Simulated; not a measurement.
# By hand: energy of one form of CaTiO3 over another

Subject: the energy of one form of CaTiO3 over another. The value is E(A) − E(B), in meV per atom.

A: CaTiO3 (Im-3), 20 atoms in the cell; this is a structure built by hand that this text hasn't matched to a measured one; spin state with PBE: run without spin.
```yaml
crystal:
  lattice:
    - [-3.86017, 3.86017, 3.86017]
    - [3.86017, -3.86017, 3.86017]
    - [3.86017, 3.86017, -3.86017]
  atoms:
    - { symbol: Ca, position: [0.00000, 0.00000, 0.00000] }
    - { symbol: Ca, position: [0.00000, 0.50000, 0.50000] }
    - { symbol: Ca, position: [0.50000, 0.00000, 0.50000] }
    - { symbol: Ca, position: [0.50000, 0.50000, 0.00000] }
    - { symbol: Ti, position: [0.00000, 0.50000, 0.00000] }
    - { symbol: Ti, position: [0.00000, 0.00000, 0.50000] }
    - { symbol: Ti, position: [0.50000, 0.00000, 0.00000] }
    - { symbol: Ti, position: [0.50000, 0.50000, 0.50000] }
    - { symbol: O, position: [0.06630, 0.78563, 0.28067] }
    - { symbol: O, position: [0.71933, 0.93370, 0.21437] }
    - { symbol: O, position: [0.28067, 0.49505, 0.21437] }
    - { symbol: O, position: [0.28067, 0.06630, 0.78563] }
    - { symbol: O, position: [0.71933, 0.50495, 0.78563] }
    - { symbol: O, position: [0.21437, 0.28067, 0.49505] }
    - { symbol: O, position: [0.78563, 0.28067, 0.06630] }
    - { symbol: O, position: [0.49505, 0.21437, 0.28067] }
    - { symbol: O, position: [0.78563, 0.71933, 0.50495] }
    - { symbol: O, position: [0.21437, 0.71933, 0.93370] }
    - { symbol: O, position: [0.93370, 0.21437, 0.71933] }
    - { symbol: O, position: [0.50495, 0.78563, 0.71933] }
```

B: CaTiO3 (cubic perovskite, Pm-3m), 5 atoms in the cell; spin state with PBE: run without spin. Conventional cell: a = b = c = 3.8824 Å, α = β = γ = 90.00°.

The program with PAW potentials; structures come from PBE relaxations, nuclei static, no net charge. The program runs with its PAW set soft_1. Other levels take these structures. The lattices are those relaxed with PBE, so at other levels the solids can be strained. Larger cells are relaxed from a start prepared with the learned potential CHGNet, on a coarser mesh till forces fall under 0.03 eV/Å, which some starts already meet. Space groups of crystals are read within 0.01 Å. No phonons were computed, so the higher form may be unstable once its symmetry is let go.

Total energies of the cells in eV, at zero smearing width. They compare only within one column; the weights balance every element.

```json
[
 {"cell": "A: CaTiO3 (Im-3)", "atoms": "20", "weight": "+1", "PBEsol": "-23834.41656"},
 {"cell": "B: CaTiO3 (cubic perovskite)", "atoms": "5", "weight": "−4", "PBEsol": "-5958.37881"}
]
```

PBEsol: (-23834.41656) − 4 × (-5958.37881) = -0.901 eV; dividing by 20 atoms gives -45 meV/atom.

What follows from the PBEsol value: Against the thermal energy at 300 K, k_BT = 25.9 meV, the difference of 45.1 meV per atom is 1.7 k_BT. To turn the order at 1000 K, where k_BT = 86.2 meV, the higher one would need 0.52 k_B per atom more entropy.
